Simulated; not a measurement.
A 192-atom cell of H on the N site in wurtzite GaN, charge +2, off equilibrium (a step of a relaxation). The numbers are results of PBE, PAW (plane waves to 420 eV), not measurements. Γ-point k-points, no spin polarisation. The relaxation began from host sites, with small random moves. Other starts of this defect can end lower.

```
192
Lattice="12.874 0.000 0.000 0.000 11.149 0.000 0.000 0.000 15.729" Properties=species:S:1:pos:R:3 pbc="T T T"
Ga    -0.001     1.849     5.263
Ga    -0.002     3.926     2.698
Ga     1.770     0.841     2.686
Ga     1.624     4.650     5.266
H     -0.014     1.824     2.055
N     -0.004     3.715     4.603
N      1.607     0.931     4.598
N      1.618     4.635     1.964
Ga     0.001     1.861    10.486
Ga     0.001     3.719     7.875
Ga     1.612     0.930     7.875
Ga     1.612     4.650    10.479
N     -0.002     1.859     7.216
N     -0.001     3.717     9.848
N      1.607     0.930     9.846
N      1.605     4.644     7.223
Ga    -0.005     1.856    15.445
Ga     0.000     3.735    13.074
Ga     1.627     0.916    13.070
Ga     1.631     4.654    15.709
N     -0.001     1.858    12.480
N      0.001     3.735    15.086
N      1.627     0.919    15.083
N      1.612     4.647    12.461
Ga    -0.004     7.429     5.250
Ga     0.007     9.274     2.639
Ga     1.620     6.530     2.631
Ga     1.608    10.198     5.267
N     -0.003     7.422     1.971
N     -0.001     9.292     4.598
N      1.608     6.499     4.594
N      1.588    10.217     1.963
Ga    -0.001     7.433    10.484
Ga    -0.001     9.286     7.870
Ga     1.610     6.507     7.869
Ga     1.609    10.217    10.480
N     -0.001     7.434     7.218
N     -0.003     9.291     9.842
N      1.609     6.506     9.840
N      1.607    10.222     7.226
Ga    -0.002     7.425    15.717
Ga    -0.003     9.283    13.099
Ga     1.612     6.508    13.098
Ga     1.609    10.194    15.720
N     -0.001     7.431    12.461
N     -0.002     9.290    15.081
N      1.609     6.509    15.079
N      1.608    10.213    12.460
Ga     3.229     1.872     5.259
Ga     3.233     3.732     2.641
Ga     4.856     0.922     2.631
Ga     4.836     4.654     5.246
N      3.213     1.869     1.959
N      3.217     3.716     4.598
N      4.822     0.931     4.593
N      4.826     4.644     1.969
Ga     3.225     1.861    10.481
Ga     3.224     3.716     7.872
Ga     4.830     0.925     7.866
Ga     4.830     4.650    10.482
N      3.215     1.859     7.220
N      3.218     3.718     9.840
N      4.826     0.930     9.838
N      4.826     4.645     7.214
Ga     3.228     1.866    15.716
Ga     3.225     3.720    13.094
Ga     4.830     0.927    13.100
Ga     4.834     4.650    15.720
N      3.222     1.860    12.460
N      3.217     3.722    15.081
N      4.828     0.931    15.079
N      4.828     4.646    12.457
Ga     3.223     7.431     5.249
Ga     3.249     9.269     2.628
Ga     4.835     6.503     2.619
Ga     4.831    10.220     5.248
N      3.216     7.429     1.964
N      3.213     9.295     4.590
N      4.825     6.505     4.590
N      4.822    10.226     1.970
Ga     3.220     7.433    10.483
Ga     3.221     9.289     7.869
Ga     4.828     6.501     7.864
Ga     4.828    10.220    10.483
N      3.216     7.434     7.214
N      3.219     9.292     9.840
N      4.827     6.506     9.835
N      4.826    10.220     7.215
Ga     3.222     7.432    15.712
Ga     3.221     9.288    13.100
Ga     4.830     6.505    13.100
Ga     4.832    10.222    15.715
N      3.219     7.431    12.460
N      3.221     9.294    15.080
N      4.829     6.504    15.079
N      4.827    10.220    12.460
Ga     6.436     1.866     5.246
Ga     6.438     3.723     2.622
Ga     8.023     0.921     2.624
Ga     8.041     4.653     5.245
N      6.435     1.868     1.965
N      6.437     3.718     4.593
N      8.048     0.929     4.591
N      8.045     4.650     1.970
Ga     6.433     1.862    10.479
Ga     6.435     3.716     7.864
Ga     8.041     0.927     7.868
Ga     8.042     4.650    10.482
N      6.435     1.858     7.215
N      6.436     3.718     9.836
N      8.044     0.930     9.840
N      8.046     4.645     7.215
Ga     6.431     1.866    15.714
Ga     6.437     3.714    13.095
Ga     8.035     0.923    13.094
Ga     8.035     4.653    15.724
N      6.436     1.860    12.458
N      6.437     3.717    15.076
N      8.047     0.928    15.081
N      8.043     4.648    12.457
Ga     6.437     7.436     5.244
Ga     6.436     9.287     2.619
Ga     8.038     6.503     2.623
Ga     8.041    10.218     5.251
N      6.436     7.437     1.969
N      6.435     9.293     4.592
N      8.045     6.506     4.591
N      8.046    10.225     1.971
Ga     6.436     7.434    10.480
Ga     6.434     9.287     7.865
Ga     8.042     6.503     7.864
Ga     8.041    10.220    10.479
N      6.435     7.433     7.214
N      6.436     9.293     9.837
N      8.044     6.505     9.835
N      8.045    10.221     7.216
Ga     6.437     7.435    15.719
Ga     6.434     9.290    13.100
Ga     8.041     6.506    13.098
Ga     8.042    10.222    15.719
N      6.436     7.433    12.456
N      6.436     9.292    15.080
N      8.046     6.504    15.077
N      8.043    10.219    12.459
Ga     9.629     1.878     5.265
Ga     9.643     3.716     2.630
Ga    11.107     0.837     2.682
Ga    11.246     4.654     5.266
N      9.657     1.874     1.969
N      9.657     3.718     4.597
N     11.271     0.931     4.597
N     11.252     4.636     1.963
Ga     9.648     1.861    10.481
Ga     9.648     3.720     7.871
Ga    11.260     0.928     7.881
Ga    11.259     4.650    10.481
N      9.657     1.857     7.223
N      9.654     3.717     9.842
N     11.264     0.931     9.850
N     11.265     4.643     7.225
Ga     9.632     1.871    15.698
Ga     9.648     3.722    13.091
Ga    11.245     0.916    13.066
Ga    11.243     4.660    15.717
N      9.648     1.861    12.465
N      9.657     3.719    15.082
N     11.250     0.918    15.085
N     11.259     4.649    12.460
Ga     9.650     7.437     5.250
Ga     9.634     9.275     2.623
Ga    11.250     6.537     2.630
Ga    11.260    10.207     5.261
N      9.653     7.432     1.965
N      9.657     9.295     4.590
N     11.263     6.503     4.594
N     11.272    10.211     1.961
Ga     9.651     7.433    10.481
Ga     9.651     9.289     7.867
Ga    11.262     6.506     7.869
Ga    11.262    10.215    10.479
N      9.655     7.433     7.214
N      9.653     9.291     9.839
N     11.264     6.505     9.838
N     11.264    10.224     7.221
Ga     9.647     7.435    15.713
Ga     9.647     9.287    13.097
Ga    11.259     6.507    13.097
Ga    11.260    10.195    15.717
N      9.653     7.433    12.457
N      9.649     9.294    15.078
N     11.263     6.508    15.080
N     11.262    10.213    12.463
```

Which atoms (counted from 1) feel the largest forces, and how much energy is released by the end of this relaxation?


| atom | Fx | Fy | Fz | size (eV/Å) |
|---|---|---|---|---|
| N32 | 0.20 | 0.07 | 0.13 | 0.25 |
| N149 | 0.07 | -0.18 | -0.14 | 0.24 |
| N23 | -0.22 | 0.01 | 0.09 | 0.24 |
| Ga146 | -0.10 | 0.17 | 0.08 | 0.21 |
Relaxation lowers the energy by 0.038 eV.
